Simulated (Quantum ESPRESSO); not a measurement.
Quantum ESPRESSO run on Zr4Al3 (P6/mmm, 7 atoms in the cell): self-consistent single point

Method: LDA (PW92), PseudoDojo standard norm-conserving (LDA) pseudopotentials (plane waves; Quantum ESPRESSO).

This input was run:

```fortran
&CONTROL
  calculation = 'scf'
  prefix = 'run'
  outdir = './out'
  pseudo_dir = './'
  verbosity = 'high'
  tprnfor = .true.
  tstress = .true.
/
&SYSTEM
  ibrav = 4
  celldm(1) = 10.3350388341
  celldm(3) = 0.992692167669
  nat = 7
  ntyp = 2
  ecutwfc = 70
  occupations = 'smearing'
  smearing = 'fermi-dirac'
  degauss = 0.0073499
/
&ELECTRONS
  conv_thr = 1.0d-10
/
ATOMIC_SPECIES
Zr    91.2240  Zr.upf
Al    26.9815  Al.upf
ATOMIC_POSITIONS {alat}
Zr    0.0000000000    0.0000000000    0.2584275520
Zr    0.0000000000    0.0000000000    0.7342646157
Zr    0.0000000000    0.5773502692    0.4963460838
Zr    0.5000000000    0.2886751346    0.4963460838
Al   -0.2500000000    0.4330127019    0.0000000000
Al    0.5000000000    0.0000000000    0.0000000000
Al    0.2500000000    0.4330127019    0.0000000000
K_POINTS {automatic}
5 5 4  0 0 0
```

The program printed (abridged):

```
     G-vector sticks info
     --------------------
     sticks:   dense  smooth     PW     G-vecs:    dense   smooth      PW
     Sum        2065    2065    583                75115    75115   11135

     bravais-lattice index     =            4
     lattice parameter (alat)  =      10.3350  a.u.
     unit-cell volume          =     949.0335 (a.u.)^3
     number of atoms/cell      =            7
     number of atomic types    =            2
     number of electrons       =        57.00
     number of Kohn-Sham states=           35
     kinetic-energy cutoff     =      70.0000  Ry
     charge density cutoff     =     280.0000  Ry
     scf convergence threshold =      1.0E-10
     mixing beta               =       0.7000
     number of iterations used =            8  plain     mixing
     Exchange-correlation= SLA  PW   NOGX NOGC
                           (   1   4   0   0   0   0   0)

     crystal axes: (cart. coord. in units of alat)
               a(1) = (   1.000000   0.000000   0.000000 )
               a(2) = (  -0.500000   0.866025   0.000000 )
               a(3) = (   0.000000   0.000000   0.992692 )

     reciprocal axes: (cart. coord. in units 2 pi/alat)
               b(1) = (  1.000000  0.577350 -0.000000 )
               b(2) = (  0.000000  1.154701  0.000000 )
               b(3) = (  0.000000 -0.000000  1.007362 )

     ./Zr.upf
     Pseudo is Norm-conserving + core correction, Zval = 12.0
     Using radial grid of 1584 points,  6 beta functions with:

     ./Al.upf
     Pseudo is Norm-conserving + core correction, Zval =  3.0
     Using radial grid of 1854 points,  6 beta functions with:

     atomic species   valence    mass     pseudopotential
     Zr               12.00    91.22400     Zr( 1.00)
     Al                3.00    26.98150     Al( 1.00)

     24 Sym. Ops., with inversion, found

     point group D_6h(6/mmm)
     there are 12 classes
   Cartesian axes

   [... lines left out ...]
         7        Al     tau(   7) = (   0.2500000   0.4330127   0.0000000  )

   Crystallographic axes

     site n.     atom                  positions (cryst. coord.)
         1        Zr     tau(   1) = (  0.0000000  0.0000000  0.2603300  )
         2        Zr     tau(   2) = (  0.0000000  0.0000000  0.7396700  )
         3        Zr     tau(   3) = (  0.3333333  0.6666667  0.5000000  )
         4        Zr     tau(   4) = (  0.6666667  0.3333333  0.5000000  )
         5        Al     tau(   5) = (  0.0000000  0.5000000  0.0000000  )
         6        Al     tau(   6) = (  0.5000000  0.0000000  0.0000000  )
         7        Al     tau(   7) = (  0.5000000  0.5000000  0.0000000  )

     number of k points=    15  Fermi-Dirac smearing, width (Ry)=  0.0073
                       cart. coord. in units 2pi/alat
        k(    1) = (   0.0000000   0.0000000   0.0000000), wk =   0.0200000
        k(    2) = (   0.0000000   0.0000000   0.2518404), wk =   0.0400000
        k(    3) = (   0.0000000   0.0000000  -0.5036808), wk =   0.0200000
   [... 12 lines left out ...]

     Dense  grid:    75115 G-vectors     FFT dimensions: (  60,  60,  60)

     Initial potential from superposition of free atoms

     starting charge      56.9855, renormalised to      57.0000
     Self-consistent Calculation

     iteration #  1     ecut=    70.00 Ry     beta= 0.70
     Davidson diagonalization with overlap

---- Real-time Memory Report at c_bands before calling an iterative solver
           177 MiB given to the printing process from OS
           138 MiB allocation reported by mallinfo(arena+hblkhd)
------------------
     ethr =  1.00E-02,  avg # of iterations =  2.8

     Threshold (ethr) on eigenvalues was too large:
     Diagonalizing with lowered threshold

     Davidson diagonalization with overlap

---- Real-time Memory Report at c_bands before calling an iterative solver
           191 MiB given to the printing process from OS
           147 MiB allocation reported by mallinfo(arena+hblkhd)
------------------
     ethr =  4.69E-04,  avg # of iterations =  3.6

     total energy              =    -419.74678631 Ry
     estimated scf accuracy    <       0.26872480 Ry

     iteration #  2     ecut=    70.00 Ry     beta= 0.70
     Davidson diagonalization with overlap

   [... lines left out ...]
------------------
     ethr =  4.71E-04,  avg # of iterations =  5.9

     total energy              =    -419.87034291 Ry
     estimated scf accuracy    <       0.06853386 Ry

   [... 8 blocks of this kind left out ...]

     iteration # 12     ecut=    70.00 Ry     beta= 0.70
     Davidson diagonalization with overlap

---- Real-time Memory Report at c_bands before calling an iterative solver
           212 MiB given to the printing process from OS
           182 MiB allocation reported by mallinfo(arena+hblkhd)
------------------
     ethr =  2.19E-12,  avg # of iterations =  4.3

     total energy              =    -419.88526383 Ry
     estimated scf accuracy    <          1.1E-10 Ry

     iteration # 13     ecut=    70.00 Ry     beta= 0.70
     Davidson diagonalization with overlap

---- Real-time Memory Report at c_bands before calling an iterative solver
           212 MiB given to the printing process from OS
           182 MiB allocation reported by mallinfo(arena+hblkhd)
------------------
     ethr =  1.91E-13,  avg # of iterations =  4.7
     End of self-consistent calculation

          k = 0.0000 0.0000 0.0000 (  9453 PWs)   bands (ev):

   -37.1076 -37.0225 -36.7133 -36.4026 -15.7590 -15.2920 -15.2920 -15.2600
   -15.1562 -15.0366 -15.0366 -14.7092 -14.7092 -14.5478 -14.5478 -13.6739
     3.0878   8.0385   8.5345   8.5345   9.0054   9.0490   9.0835   9.0835
     9.9257   9.9257  10.0275  10.4687  10.4687  12.7673  12.7673  13.0448
    13.0448  14.1838  14.8625

     occupation numbers
     1.0000   1.0000   1.0000   1.0000   1.0000   1.0000   1.0000   1.0000
     1.0000   1.0000   1.0000   1.0000   1.0000   1.0000   1.0000   1.0000
     1.0000   1.0000   1.0000   1.0000   1.0000   1.0000   1.0000   1.0000
     1.0000   1.0000   1.0000   1.0000   1.0000   0.0000   0.0000   0.0000
     0.0000   0.0000   0.0000

          k = 0.0000 0.0000 0.2518 (  9357 PWs)   bands (ev):

   -37.1073 -37.0224 -36.6769 -36.4418 -15.5092 -15.2919 -15.2919 -15.2619
   -15.1570 -15.0211 -15.0211 -14.6950 -14.6950 -14.5798 -14.5798 -13.9812
     3.3554   7.5070   8.2380   8.2380   8.3643   9.2059   9.2059  10.0322
    10.3887  10.3887  10.4836  10.4836  11.1039  12.8768  12.8768  13.1595
    13.1595  13.2703  14.6076

     occupation numbers
     1.0000   1.0000   1.0000   1.0000   1.0000   1.0000   1.0000   1.0000
     1.0000   1.0000   1.0000   1.0000   1.0000   1.0000   1.0000   1.0000
     1.0000   1.0000   1.0000   1.0000   1.0000   1.0000   1.0000   1.0000
     1.0000   1.0000   1.0000   1.0000   0.9802   0.0000   0.0000   0.0000
     0.0000   0.0000   0.0000

   [... 13 blocks of this kind left out ...]

     the Fermi energy is    11.4940 ev

!    total energy              =    -419.88526383 Ry
     estimated scf accuracy    <          1.2E-12 Ry
     smearing contrib. (-TS)   =      -0.01023004 Ry
     internal energy E=F+TS    =    -419.87503379 Ry

     The total energy is F=E-TS. E is the sum of the following terms:
     one-electron contribution =    -114.26905488 Ry
     hartree contribution      =      77.91740807 Ry
     xc contribution           =     -86.52539803 Ry
     ewald contribution        =    -296.99798896 Ry

     convergence has been achieved in  13 iterations

     Forces acting on atoms (cartesian axes, Ry/au):

     atom    1 type  1   force =     0.00000000    0.00000000    0.00133300
     atom    2 type  1   force =     0.00000000    0.00000000   -0.00133300
     atom    3 type  1   force =     0.00000000   -0.00000000    0.00000000
     atom    4 type  1   force =     0.00000000   -0.00000000   -0.00000000
     atom    5 type  2   force =     0.00000000   -0.00000000   -0.00000000
     atom    6 type  2   force =     0.00000000    0.00000000   -0.00000000
     atom    7 type  2   force =     0.00000000    0.00000000   -0.00000000

     Total force =     0.001885     Total SCF correction =     0.000004

          total   stress  (Ry/bohr**3)                   (kbar)     P=      -71.52
  -0.00047076  -0.00000000   0.00000000          -69.25       -0.00        0.00
  -0.00000000  -0.00047076   0.00000000           -0.00      -69.25        0.00
   0.00000000   0.00000000  -0.00051703            0.00        0.00      -76.06

   JOB DONE.
```

The run converged in 13 iterations.

The starting cell comes from a database of computed structures (which also holds hypothetical and non-ambient phases and stackings), without a prior relaxation at this level. Its lattice was rescaled by a random factor within 2.5 % of one. With a pressure of about -7 GPa the cell is away from its equilibrium volume at this level.

Cost on one core of a shared machine: roughly 4 min.
